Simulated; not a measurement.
Start of a relaxation of Au-slab on Ti-slab (a run towards one local minimum of the spacing) (layers strained to one cell):

```xyz
8
Lattice="2.8792 0.0000 0.0000 -1.4396 2.4935 0.0000 0.0000 0.0000 34.2510" Properties=species:S:1:pos:R:3 pbc="T T T"
Ti     0.0000     1.6623     9.0000
Ti     1.4396     0.8312    11.3000
Ti     0.0000     1.6623    13.6000
Ti     1.4396     0.8312    15.9000
Au     0.0000     1.6623    18.1500
Au     0.0000     0.0000    20.5171
Au     1.4396     0.8312    22.8843
Au     0.0000     1.6623    25.2514
```

Calculation: PBE+D3(BJ) (plane waves to 420 eV, PAW). No spin–orbit coupling; the runs are not spin-polarised. Its k-point mesh 18×18×1, Fermi–Dirac width 0.05 eV. A dipole correction is on.

Held fixed: the whole cell; x and y of atoms 7, 8 are held; free forces relaxed under 0.012 eV/Å.

Question: What does it relax into, and how much energy is released?

Answer: The energy falls by 0.069 eV, and the end has space group P3m1, which the start had and the run cannot lower; the largest move of an atom within the cell is 0.111 Å (Au8).

```xyz
8
Lattice="2.8792 0.0000 0.0000 -1.4396 2.4935 0.0000 0.0000 0.0000 34.2510" Properties=species:S:1:pos:R:3 pbc="T T T"
Ti     0.0000     1.6623     9.0597
Ti     1.4396     0.8312    11.2293
Ti     0.0000     1.6623    13.6063
Ti     1.4396     0.8312    15.8366
Au     0.0000     1.6623    18.0728
Au     0.0000     0.0000    20.5136
Au     1.4396     0.8312    22.9217
Au     0.0000     1.6623    25.3628
```
